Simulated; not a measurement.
Base system: ZnS in the wurtzite structure (space group P6_3mc, No. 186).

```yaml
crystal:
  lattice:
    - [3.80703, 0.00000, 0.00000]
    - [-1.90352, 3.29699, 0.00000]
    - [0.00000, 0.00000, 6.24624]
  atoms:
    - { symbol: Zn, position: [0.66667, 0.33333, 0.99975] }
    - { symbol: Zn, position: [0.33333, 0.66667, 0.49975] }
    - { symbol: S, position: [0.66667, 0.33333, 0.62545] }
    - { symbol: S, position: [0.33333, 0.66667, 0.12545] }
```

Cartesian axes are those of the cell as printed.

All numbers come from DFT with r2SCAN, PAW potentials and a 500 eV plane-wave cutoff, spin-orbit coupling left out, earlier PAW set.

Strains are applied to the cell and any free atomic positions relax; under biaxial strain the out-of-plane vector relaxes too.

One change was made to it. Results:

| quantity | base | after |
|---|---|---|
| electron mass | 0.18 mₑ along c, 0.21 mₑ across (at Γ) | 0.18 mₑ along c, 0.20 mₑ across (at Γ) |
| band gap | 2.77 eV | 2.76 eV |

Which of these changes matches the shifts?
A. uniaxial strain ε_yy = −3.50 %
B. biaxial strain +0.59 %, plane normal [001], relaxed out of plane
C. uniaxial strain ε_xx = +4.55 %

B, biaxial strain +0.59 %, plane normal [001], relaxed out of plane. For comparison, the electron mass in the other runs: uniaxial strain ε_xx = +4.55 % gives 0.20 mₑ along y, 0.18 mₑ across (at Γ); uniaxial strain ε_yy = −3.50 % gives 0.21 mₑ along x, 0.23 mₑ along y, 0.17 mₑ along z (at Γ).

Effective masses come from finite differences of ±0.01 Å⁻¹. No phonon test of stability was made.
